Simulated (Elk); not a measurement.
Input and output of a self-consistent single point for BeBiO₃ (Pm-3m, 5 atoms in the cell) (Elk).

Level of theory: PBEsol, all-electron FP-LAPW, Elk's shipped species files, APW+lo basis with extra local orbitals (Elk).

The change in words: lattice scaled by 0.98. Reference geometry:
```
BeBiO3
1.0
    3.67380     0.00000     0.00000
    0.00000     3.67380     0.00000
    0.00000     0.00000     3.67380
Be Bi O
1 1 3
Direct
  0.50000   0.50000   0.50000
  0.00000   0.00000   0.00000
  0.50000   0.50000   0.00000
  0.00000   0.50000   0.50000
  0.50000   0.00000   0.50000
```

Reference input (self-consistent single point, DFT, PBEsol, all-electron FP-LAPW, Elk's shipped species files, APW+lo basis with extra local orbitals): xctype = 22; rgkmax = 7.5; stype = 0; swidth = 0.00183747 Ha; ngridk = 6 6 6; gmaxvr = 14 1/bohr; nxlo = 2; lorbcnd = true; lmaxi = 3. This run's input differs from it in these lines:

```diff
@@ -31,5 +31,5 @@
 avec
-    3.6738000000    0.0000000000    0.0000000000
-    0.0000000000    3.6738000000    0.0000000000
-    0.0000000000    0.0000000000    3.6738000000
+    3.6003240000    0.0000000000    0.0000000000
+    0.0000000000    3.6003240000    0.0000000000
+    0.0000000000    0.0000000000    3.6003240000
```

Output, abridged:

```
│ Self-consistent loop started │
│ Loop number : 1 │
 total energy                :     -21810.5270046
│ Loop number : 2 │
 total energy                :     -21810.9964293
RMS change in Kohn-Sham potential (target) :    4.058417887     (  0.1000000000E-05)
Absolute change in total energy (target)   :   0.4694247058     (  0.1000000000E-03)
│ Loop number : 3 │
 total energy                :     -21810.5898958
RMS change in Kohn-Sham potential (target) :    3.079692557     (  0.1000000000E-05)
Absolute change in total energy (target)   :   0.2891773311     (  0.1000000000E-03)
│ Loop number : 4 │
   [... lines left out ...]
Absolute change in total energy (target)   :   0.5040207943E-03 (  0.1000000000E-03)
│ Loop number : 15 │
 total energy                :     -21815.7038636
RMS change in Kohn-Sham potential (target) :   0.5642877621E-06 (  0.1000000000E-05)
Absolute change in total energy (target)   :   0.1280536708E-03 (  0.1000000000E-03)
│ Loop number : 16 │
 total energy                :     -21815.7038424
RMS change in Kohn-Sham potential (target) :   0.1195553834E-06 (  0.1000000000E-05)
Absolute change in total energy (target)   :   0.5328103725E-04 (  0.1000000000E-03)
Convergence targets achieved

│ Loop number : 17 │

Energies :
 Fermi                       :     0.285374152386
 total energy                :     -21815.7038392

Density of states at Fermi energy :    260.6124248
 (states/Hartree/unit cell)

Estimated indirect band gap :   0.1811920801E-02
 from k-point     19 to k-point     15
Estimated direct band gap   :   0.5875816214E-02
 at k-point     18

Charges :
 core                        :    76.00000000
 valence                     :    35.00000000
 interstitial                :    5.260506633
 muffin-tins (core leakage)
  species :    1 (Be)
   atom    1                 :    2.685640465     (  0.2239500875E-02)
  species :    2 (Bi)
   atom    1                 :    81.00651515     (  0.6747802740E-03)
  species :    3 (O)
   atom    1                 :    7.349112585     (  0.4227963557E-07)
   atom    2                 :    7.349112585     (  0.4227963557E-07)
   atom    3                 :    7.349112585     (  0.4227963557E-07)
 total in muffin-tins        :    105.7394934
 total calculated charge     :    111.0169078
 total charge                :    111.0000000
 error                       :   0.1690784823E-01

│ Self-consistent loop stopped │
```

The run converged in 17 iterations. The count includes the last loop, which Elk runs after its targets are met. 

The starting cell comes from a database of computed structures (which also holds hypothetical and non-ambient phases and stackings), without a prior relaxation at this level. For this run, on top of that: lattice scaled by 0.98. Spin-orbit coupling is off. The run is not spin-polarised, though the cell holds an odd number of electrons (111) and the density of states at the Fermi energy is high, so a magnetic state, not tried here, may lie lower. Values depend on the basis (sphere radii, cutoffs, local orbitals), which need not be converged. The run gives no clean gap (levels at the Fermi energy touch, overlap or are partly filled at this smearing), which alone does not show that the compound is a metal. The log's line on a gap gives a spacing of levels on this mesh, which the program prints for metals too.

Cost on one core of a shared machine: roughly 30 s.
